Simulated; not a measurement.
Consider a (001) superlattice of 8 layers of CaO and 4 of CdO (both in the rock salt type), in-plane lattice that of CaO; the cell holds Ca8O12Cd4.

The numbers are results of PBE (plane waves to 420 eV, PAW), not measurements. No spin–orbit coupling; PBE gaps are too small against experiment. Its k-point mesh 9×9×1, Fermi–Dirac width 0.01 eV.

**Question.** Predict its period and gap.

**Answer.** 
```
Property                                                                                Value
----------------------------------------------------------------------  ---------------------
period                                                                                28.69 Å
in-plane lattice vector                                                               3.416 Å
strain of bulk CdO held on this lattice, in plane and along the normal  +1.33 %, then -1.41 %
PBE gap of the superlattice over the mesh and listed points off it                    0.71 eV
```
